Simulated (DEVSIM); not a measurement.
Structure: TiN/Al2O3/n-Si capacitor, at 300 K.

```csv
layer (left to right),material,thickness (nm),Nd (cm⁻³)
1,Al2O3,13.0,-
2,Si,340,2.9e18
```

Metal gate on the left, work function 4.7 eV. Fixed charge at the semiconductor interface -2.5e11 cm⁻² (in units of +e); interface traps 5.4e11 cm⁻² eV⁻¹, uniform in energy, neutral level at 0.5 of the gap above the valence band.

This is a model device: material constants are rounded textbook-type values typed into the input, and sizes, dopings and lifetimes were drawn at random. Values at 300 K; Nc and Nv go as T^1.5, mobilities as T to minus their exponent, the gap by Varshni's rule with the affinity fixed.

| parameter | Al2O3 | Si |
|---|---|---|
| gap (eV) | 6.8 | 1.124 |
| affinity (eV) | 1.35 | 4.05 |
| permittivity | 9 | 11.7 |
| Nc (cm⁻³) | - | 2.86e19 |
| Nv (cm⁻³) | - | 3.1e19 |
| Varshni α (eV/K) | - | 0.000473 |
| Varshni β (K) | - | 636 |

DEVSIM, 1D Poisson equation in equilibrium, Boltzmann statistics, complete ionisation; no quantum confinement or tunnelling. Metal contacts follow the ideal Schottky-Mott rule: no Fermi-level pinning, no interface dipoles.

Base results: capacitance of the dielectric stack (μF/cm²) 0.613; minimum of the low-frequency capacitance (μF/cm²) 0.309; flat-band voltage (V) 0.73.

Question: What follows from this one change: substrate doping 2.9e+18 → 2.9e+17 cm^-3?

Answer: capacitance of the dielectric stack little changed (0.613 μF/cm²); minimum of the low-frequency capacitance 0.309 → 0.188 μF/cm²; flat-band voltage 0.73 → 0.66 V.

Question: What follows from this one change: Al2O3 thickness 0.013 → 0.0091 μm?

Answer: capacitance of the dielectric stack 0.613 → 0.876 μF/cm²; minimum of the low-frequency capacitance 0.309 → 0.367 μF/cm²; flat-band voltage 0.73 → 0.69 V.

Question: What follows from this one change: interface trap density 5.4e+11 → 1e+12 cm^-2 eV^-1?

Answer: capacitance of the dielectric stack little changed (0.613 μF/cm²); minimum of the low-frequency capacitance 0.309 → 0.326 μF/cm²; flat-band voltage 0.73 → 0.79 V.

Question: What follows from this one change: fixed charge -2.5e+11 → -1.9e+12 cm^-2?

Answer: capacitance of the dielectric stack little changed (0.613 μF/cm²); minimum of the low-frequency capacitance little changed (0.310 μF/cm²); flat-band voltage 0.73 → 1.16 V.
